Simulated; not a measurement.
## Response to strain in Ag

The parent structure is Ag in the fcc (Cu type) structure (space group Fm-3m, No. 225; a = 4.1483 Å; relaxed with 0.1 eV smearing). Axes: x, y, z lie along the cube axes.

Strains are applied to the cell and any free atomic positions relax.

Calculations: PBE (plane waves to 420 eV, PAW, no SOC).

Notes on the quantities. pressure: mean of the normal stresses, compression positive; energy relative to the base: free energy F.

```tsv
case	pressure	energy relative to the base	shortest interatomic distance
base	0.0 GPa	0 meV/atom	2.933 Å
uniaxial strain ε_zz = −3.00 %	3.0 GPa	+5.9 meV/atom	2.890 Å
uniaxial strain ε_zz = −2.00 %	2.0 GPa	+2.5 meV/atom	2.904 Å
uniaxial strain ε_zz = −1.50 %	1.4 GPa	+1.4 meV/atom	2.911 Å
uniaxial strain ε_zz = −1.00 %	0.9 GPa	+0.6 meV/atom	2.919 Å
uniaxial strain ε_zz = −0.50 %	0.5 GPa	+0.2 meV/atom	2.926 Å
uniaxial strain ε_zz = +0.50 %	-0.4 GPa	+0.2 meV/atom	2.933 Å
uniaxial strain ε_zz = +1.50 %	-1.3 GPa	+1.3 meV/atom	2.933 Å
uniaxial strain ε_zz = +2.00 %	(withheld)	(withheld)	2.933 Å
uniaxial strain ε_zz = +2.50 %	-2.1 GPa	+3.6 meV/atom	2.933 Å
```

Question: Complete the table.

Answer: 
- uniaxial strain ε_zz = +2.00 %, pressure: -1.7 GPa
- uniaxial strain ε_zz = +2.00 %, energy relative to the base: +2.3 meV/atom

Stability against distortions was not tested.

The program is a code for electronic structure.
